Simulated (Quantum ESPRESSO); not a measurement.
Input and output of a self-consistent single point for Sr₃Sn₂O₇ (Cmcm, 24 atoms in the cell) (Quantum ESPRESSO).

Level of theory: PBEsol, PseudoDojo fully relativistic norm-conserving (PBESOL) pseudopotentials (plane waves; Quantum ESPRESSO). Spin–orbit coupling is off: the input sets neither `noncolin` nor `lspinorb`, so the code averages the pseudopotentials to scalar-relativistic ones.

```yaml
crystal:
  lattice:
    - [10.28959, -2.90267, 0.00000]
    - [10.28959, 2.90267, 0.00000]
    - [0.00000, 0.00000, 5.72920]
  atoms:
    - { symbol: Sr, position: [0.24671, 0.75329, 0.25000] }
    - { symbol: Sr, position: [0.75329, 0.24671, 0.75000] }
    - { symbol: Sr, position: [0.42611, 0.94743, 0.25000] }
    - { symbol: Sr, position: [0.57389, 0.05257, 0.75000] }
    - { symbol: Sr, position: [0.94743, 0.42611, 0.75000] }
    - { symbol: Sr, position: [0.05257, 0.57389, 0.25000] }
    - { symbol: Sn, position: [0.84739, 0.34945, 0.25000] }
    - { symbol: Sn, position: [0.15261, 0.65055, 0.75000] }
    - { symbol: Sn, position: [0.34945, 0.84739, 0.75000] }
    - { symbol: Sn, position: [0.65055, 0.15261, 0.25000] }
    - { symbol: O, position: [0.08400, 0.08400, 0.00000] }
    - { symbol: O, position: [0.91600, 0.91600, 0.00000] }
    - { symbol: O, position: [0.91600, 0.91600, 0.50000] }
    - { symbol: O, position: [0.08400, 0.08400, 0.50000] }
    - { symbol: O, position: [0.38970, 0.38970, 0.50000] }
    - { symbol: O, position: [0.61030, 0.61030, 0.50000] }
    - { symbol: O, position: [0.61030, 0.61030, 0.00000] }
    - { symbol: O, position: [0.38970, 0.38970, 0.00000] }
    - { symbol: O, position: [0.39310, 0.00078, 0.75000] }
    - { symbol: O, position: [0.60690, 0.99922, 0.25000] }
    - { symbol: O, position: [0.00078, 0.39310, 0.25000] }
    - { symbol: O, position: [0.99922, 0.60690, 0.75000] }
    - { symbol: O, position: [0.68329, 0.31671, 0.25000] }
    - { symbol: O, position: [0.31671, 0.68329, 0.75000] }
```

Reference input (self-consistent single point, DFT, PBEsol, plane waves, GBRV 1.5 ultrasoft (PBESOL) pseudopotentials): ecutwfc = 40 Ry; ecutrho = 200 Ry; occupations = smearing; smearing = gaussian; degauss = 0.0036749 Ry; potentials = {Sr: sr_pbesol_v1.uspp.F.UPF, Sn: sn_pbesol_v1.4.uspp.F.UPF, O: o_pbesol_v1.2.uspp.F.UPF}; K_POINTS = automatic 3 3 3 0 0 0; conv_thr = 1e-10 Ry. This run's input differs from it in these lines:

```diff
@@ -12,4 +12,3 @@
     ntyp = 3
-    ecutwfc = 40
-    ecutrho = 200
+    ecutwfc = 85
     occupations = 'smearing'
@@ -22,5 +21,5 @@
 ATOMIC_SPECIES
-Sr    87.6200  sr_pbesol_v1.uspp.F.UPF
-Sn   118.7100  sn_pbesol_v1.4.uspp.F.UPF
-O     15.9990  o_pbesol_v1.2.uspp.F.UPF
+Sr    87.6200  Sr.upf
+Sn   118.7100  Sn.upf
+O     15.9990  O.upf
 ATOMIC_POSITIONS {angstrom}
```

Log, with long lists cut:

```
     Self-consistent Calculation

     iteration #  1     ecut=    85.00 Ry     beta= 0.70

     total energy              =   -1500.14741905 Ry
     estimated scf accuracy    <       5.69083433 Ry

     iteration #  2     ecut=    85.00 Ry     beta= 0.70

     total energy              =   -1501.21072632 Ry
     estimated scf accuracy    <       8.61402969 Ry

     iteration #  3     ecut=    85.00 Ry     beta= 0.70

     total energy              =   -1502.81554317 Ry
     estimated scf accuracy    <       0.31354631 Ry

   [... 10 blocks of this kind left out ...]

     iteration # 14     ecut=    85.00 Ry     beta= 0.70

     total energy              =   -1502.91170512 Ry
     estimated scf accuracy    <          1.1E-10 Ry

     iteration # 15     ecut=    85.00 Ry     beta= 0.70
     End of self-consistent calculation

     the Fermi energy is     9.7461 ev

!    total energy              =   -1502.91170512 Ry
     estimated scf accuracy    <          2.0E-11 Ry
     smearing contrib. (-TS)   =      -0.00000000 Ry
     internal energy E=F+TS    =   -1502.91170512 Ry

     convergence has been achieved in  15 iterations

     Forces acting on atoms (cartesian axes, Ry/au):

     atom    1 type  1   force =     0.00000000    0.00100489    0.00000000
     atom    2 type  1   force =     0.00000000   -0.00100489    0.00000000
     atom    3 type  1   force =    -0.00075174    0.00189775    0.00000000
     atom    4 type  1   force =     0.00075174   -0.00189775    0.00000000
     atom    5 type  1   force =    -0.00075174   -0.00189775    0.00000000
   [... lines left out ...]

     Total force =     0.017784     Total SCF correction =     0.000011

          total   stress  (Ry/bohr**3)                   (kbar)     P=      -13.08
  -0.00011259   0.00000000   0.00000000          -16.56        0.00        0.00
  -0.00000000  -0.00008255   0.00000000           -0.00      -12.14        0.00
   0.00000000   0.00000000  -0.00007152            0.00        0.00      -10.52

   JOB DONE.
```

The run converged in 15 iterations. Against the reference run the pressure goes from -0.92 to -1.31 GPa, the largest force goes from 0.176 to 0.140 eV/Å and the gap on the mesh hardly changes (2.434 to 2.430 eV). Pseudopotentials and cutoffs change together here, so these shifts can't be put down to either alone, nor to spin–orbit coupling.

The starting cell comes from a database of computed structures (which also holds hypothetical and non-ambient phases and stackings), without a prior relaxation at this level.

Cost on one core of a shared machine: roughly 30 min.
